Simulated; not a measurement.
## Molecules adsorbed on Si(111):H with two OH

The slab is Si(111) 1x1 surface, 6 top atoms, 3 bilayers, bottom bilayer H-capped and fixed, every top atom capped by H; cell 11.5 x 6.6 Å; two neighbouring H replaced by OH; about 7 Å thick over the host's atoms, 18 atoms held. These are PBE-D3(BJ) (plane waves to 420 eV, PAW) values and carry that method's errors. Energies are static, against the free molecule and the relaxed surface, one molecule a surface cell, each from one prepared geometry; negative means bound. Cells are small and meshes coarse, so shifts of a tenth of an eV are possible. Spin was allowed only where an open shell was expected (on metallic slabs mostly not); no spin-orbit coupling or Hubbard U.

| molecule | D3 part (eV) | adsorption energy (eV) |
|---|---|---|
| BF3 | -0.26 | -0.54 |
| SiH2Cl2 | -0.40 | -0.37 |
| SiH4 | -0.20 | -0.20 |
| GeCl4 | -0.41 | -0.40 |
| TaF5 | -0.45 | -1.13 |
| MoF6 | -0.22 | -0.52 |
| SiF4 | -0.22 | ? |

Question: Fit the adsorption energy against its dispersion part for the complete rows, predict the missing entry, and say how much of the binding the dispersion term explains on this surface.

Answer: Means: D3 part -0.323, adsorption energy -0.527 eV; sum of products of deviations 0.0936, sum of squared deviations of the D3 part 0.0593; slope 1.58, intercept -0.02 eV, scatter 0.25 eV (root mean square). Prediction: 1.58 x (-0.22) + (-0.02) = -0.37 eV; computed: -0.27 eV, a miss of 0.10 eV. The scatter is nearly the spread of the energies (0.29 eV), so the dispersion part explains little of the differences here.

Here TaF5 is the monomer.
